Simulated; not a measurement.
Relaxation of the outer planes of the (111) surface of fcc Cu in its 1x1 cell, outermost plane spacing 2.10 Å in the ideal cut.

All values below come from PBE (plane waves to 420 eV, PAW).

Slab: 7 atoms, 12.6 Å thick at the start; k 17x17x1, smearing 0.1 eV, dipole-corrected; all atoms relaxed; held to the start's symmetry, so lower structures may exist; no spin, no spin-orbit, no U.

```csv
plane,atoms,bulk spacing to the next (Å),relaxed spacing (Å),change (%),rumpling (Å)
1,Cu,2.096,2.077,-0.9,0.00
2,Cu,2.096,2.092,-0.2,0.00
```
